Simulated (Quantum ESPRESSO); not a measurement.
# One base run on TiO₂ (I4_1/amd, 6 atoms in the cell) and variants with one or a few settings moved

```yaml
crystal:
  lattice:
    - [-1.87595, 1.87595, 4.76857]
    - [1.87595, -1.87595, 4.76857]
    - [1.87595, 1.87595, -4.76857]
  atoms:
    - { symbol: Ti, position: [0.00000, 0.00000, 0.00000] }
    - { symbol: Ti, position: [0.75000, 0.25000, 0.50000] }
    - { symbol: O, position: [0.95715, 0.45715, 0.50000] }
    - { symbol: O, position: [0.20715, 0.20715, 0.00000] }
    - { symbol: O, position: [0.79285, 0.79285, 0.00000] }
    - { symbol: O, position: [0.54285, 0.04285, 0.50000] }
```

Base run A: Quantum ESPRESSO with PBE, GBRV 1.5 ultrasoft (PBE) pseudopotentials, self-consistent single point.

Its settings: ecutwfc = 50 Ry; ecutrho = 400 Ry; occupations = fixed; potentials = {Ti: ti_pbe_v1.4.uspp.F.UPF, O: o_pbe_v1.2.uspp.F.UPF}; K_POINTS = automatic 6 6 6 0 0 0; nbnd = 26; conv_thr = 1e-10 Ry.

The starting cell comes from a database of computed structures (which also holds hypothetical and non-ambient phases and stackings), without a prior relaxation at this level. Its lattice was rescaled by a random factor within 2.5 % of one. In the base run, with a pressure of about 9 GPa the cell is away from its equilibrium volume at this level.

ΔF is the free energy per atom less that of run A. A dash stands where there is no value to compare (another energy zero or no entropy term, no result, no spin, no clean gap, or a mesh too coarse for one). Total energies depend on the potentials, the functional and any Hubbard or dispersion term, so they are compared only between runs that share all of them.

Runs:
- B: input_dft: default → rpbe [RPBE]
- C: conv_thr: 1e-10 Ry → 7.3e-14 Ry
- D: occupations: fixed → smearing; nbnd: 26 → default; smearing: default → marzari-vanderbilt; degauss: default → 0.0147 Ry
- E: lattice scaled by 0.985
- F: ecutrho: 400 Ry → 150 Ry
- G: ecutwfc: 50 Ry → 35 Ry; ecutrho: 400 Ry → 280 Ry
- H: K_POINTS: automatic 6 6 6 0 0 0 → automatic 4 4 4 0 0 0
- I: conv_thr: 1e-10 Ry → 1e-09 Ry
- J: input_dft: default → vdw-df [vdW-DF]
- K: mixing_ndim: default → 6

```json
[
 {"run": "A", "ΔF (meV/atom)": "0.00", "pressure (GPa)": "9.27", "largest force (eV/Å)": "0.200", "gap on the mesh (eV)": "2.249", "k-points": "30"},
 {"run": "B", "ΔF (meV/atom)": "–", "pressure (GPa)": "13.25", "largest force (eV/Å)": "0.246", "gap on the mesh (eV)": "2.290", "k-points": "30"},
 {"run": "C", "ΔF (meV/atom)": "0.00", "pressure (GPa)": "9.27", "largest force (eV/Å)": "0.200", "gap on the mesh (eV)": "2.249", "k-points": "30"},
 {"run": "D", "ΔF (meV/atom)": "0.00", "pressure (GPa)": "9.27", "largest force (eV/Å)": "0.200", "gap on the mesh (eV)": "2.249", "k-points": "30"},
 {"run": "E", "ΔF (meV/atom)": "47.7", "pressure (GPa)": "21.46", "largest force (eV/Å)": "0.486", "gap on the mesh (eV)": "2.353", "k-points": "30"},
 {"run": "F", "ΔF (meV/atom)": "-2.3", "pressure (GPa)": "9.86", "largest force (eV/Å)": "0.198", "gap on the mesh (eV)": "2.248", "k-points": "30"},
 {"run": "G", "ΔF (meV/atom)": "11.9", "pressure (GPa)": "8.06", "largest force (eV/Å)": "0.202", "gap on the mesh (eV)": "2.249", "k-points": "30"},
 {"run": "H", "ΔF (meV/atom)": "0.98", "pressure (GPa)": "9.28", "largest force (eV/Å)": "0.207", "gap on the mesh (eV)": "2.246", "k-points": "13"},
 {"run": "I", "ΔF (meV/atom)": "0.00", "pressure (GPa)": "9.27", "largest force (eV/Å)": "0.200", "gap on the mesh (eV)": "2.249", "k-points": "30"},
 {"run": "J", "ΔF (meV/atom)": "–", "pressure (GPa)": "14.43", "largest force (eV/Å)": "0.349", "gap on the mesh (eV)": "2.287", "k-points": "30"},
 {"run": "K", "ΔF (meV/atom)": "0.00", "pressure (GPa)": "9.27", "largest force (eV/Å)": "0.200", "gap on the mesh (eV)": "2.249", "k-points": "30"}
]
```

Run J against A: The pressure goes from 9.27 to 14.43 GPa, the largest force goes from 0.200 to 0.349 eV/Å and the gap on the mesh goes from 2.249 to 2.287 eV.

Run G against A: The free energy rises by 11.9 meV/atom, the pressure goes from 9.27 to 8.06 GPa, the largest force hardly changes (0.200 to 0.202 eV/Å) and the gap on the mesh stays at 2.249 eV.
